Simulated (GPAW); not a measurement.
**Short convergence ladders for a (100) slab of Li3N (cut from a parent of space group no. 191; 8 atoms in the cell)**

```yaml
crystal:
  lattice:
    - [3.63175, 0.00000, 0.00000]
    - [0.00000, 3.85065, 0.00000]
    - [0.00000, 0.00000, 19.24192]
  atoms:
    - { symbol: Li, position: [0.00000, 0.00000, 0.36379] }
    - { symbol: Li, position: [0.00000, 0.00000, 0.47276] }
    - { symbol: Li, position: [0.50000, 0.50000, 0.41828] }
    - { symbol: N, position: [0.50000, 0.00000, 0.41828] }
    - { symbol: Li, position: [0.50000, 0.00000, 0.52724] }
    - { symbol: Li, position: [0.50000, 0.00000, 0.63621] }
    - { symbol: Li, position: [0.00000, 0.50000, 0.58173] }
    - { symbol: N, position: [0.00000, 0.00000, 0.58173] }
```

Base method: PBE, GPAW PAW datasets PBE (gpaw-data 1.0.1) (plane waves; GPAW).

Base settings: mode = pw; ecut = 900 eV; xc = PBE; kpts = 3 3 1; mesh shift (steps) = 0 0 0; occupations.name = fermi-dirac; occupations.width = 0.01 eV; nbands = -12; convergence.density = 1e-05 e/electron; symmetry.symmorphic = false.

The count of work is k-points × plane waves × bands × iterations; it is no time. Core times come from one kind of shared machine, to one figure; runs under 30 s give none.

**The vacuum**

The 14.0 Å row is the base run, with nbands = -12; all other rows have nbands = -4 and convergence.bands = -2. The base's extra empty bands raise its count of work, which doesn't compare with the other rows'.

The mesh stays at the base's, so the ladder's end is converged at best in this setting alone.

Only quantities that move along the ladder and can be compared are tabulated; the gap is left out on so coarse a mesh.

```csv
vacuum between outermost atoms (Å),free energy less the last step's (meV/atom),largest difference of a force vector from the last step's (eV/Å),count of work / last,core time / last (rough)
3.0,2.30,0.112,0.18,–
5.0,3.94,0.033,0.30,0.4
7.0,0.91,0.011,0.39,0.5
10.0,0.06,0.001,0.42,0.6
14.0,0.00,0.001,1.0,1.0
30.0,0.00,0.000,1.0,1
```

Smallest vacuum between outermost atoms (Å) that holds the free energy within 0.5 meV/atom of the last step, with all finer ones: 10.0, at 0.42 of the last step's count of work; the step before is off by 0.91 meV/atom.

Smallest vacuum between outermost atoms (Å) that holds the forces within 0.005 eV/Å of the last step, with all finer ones: 10.0, at 0.42 of the last step's count of work; the step before is off by 0.011 eV/Å.

**The k-point mesh**

The 3 3 1 row is the base run, with nbands = -12; all other rows have nbands = -4 and convergence.bands = -2. The base's extra empty bands raise its count of work, so the mesh alone would save more there than the table shows.

Only quantities that move along the ladder and can be compared are tabulated.

```tsv
kpts	free energy less the last step's (meV/atom)	largest difference of a force vector from the last step's (eV/Å)	count of work / last	core time / last (rough)
2 2 1	56.37	0.145	0.082	0.2
3 3 1	-0.03	0.034	0.17	0.2
5 5 1	0.12	0.004	0.20	0.3
7 6 1	0.04	0.001	0.37	0.4
9 9 1	0.00	0.001	0.60	0.4
11 10 1	0.00	0.000	1.0	1
```

Coarsest kpts that holds the free energy within 2 meV/atom of the last step, with all finer ones: 3 3 1, at 0.17 of the last step's count of work and about 0.2 of the last step's time; the step before is off by 56 meV/atom.

Coarsest kpts that holds the forces within 0.01 eV/Å of the last step, with all finer ones: 5 5 1, at 0.20 of the last step's count of work and about 0.3 of the last step's time; the step before is off by 0.034 eV/Å.

**The plane-wave cutoff**

The 900 eV row is the base run, with nbands = -12; all other rows have nbands = -4 and convergence.bands = -2. The base's extra empty bands raise its count of work, which doesn't compare with the other rows'.

The mesh stays at the base's, so the ladder's end is converged at best in this setting alone.

Only quantities that move along the ladder and can be compared are tabulated; the gap is left out on so coarse a mesh.

```csv
ecut,free energy less the last step's (meV/atom),largest difference of a force vector from the last step's (eV/Å),count of work / last,core time / last (rough)
450 eV,259.72,0.075,0.15,–
630 eV,28.91,0.017,0.23,0.4
900 eV,1.20,0.000,0.70,0.8
1080 eV,0.56,0.000,0.42,0.8
1800 eV,0.00,0.000,1.0,1
```

Coarsest ecut that holds the forces within 0.02 eV/Å of the last step, with all finer ones: 630 eV, at 0.23 of the last step's count of work and about 0.4 of the last step's time; the step before is off by 0.075 eV/Å.

Coarsest ecut that holds the free energy within 5 meV/atom of the last step, with all finer ones: 900 eV; the step before is off by 29 meV/atom.

On the base run: the starting cell has typed, rounded lattice constants, without a prior relaxation at this level. The slab is cut from that crystal, and its faces are unrelaxed. Its lattice was rescaled by up to half a per cent. Spin polarisation is off, though cut faces can carry moments.
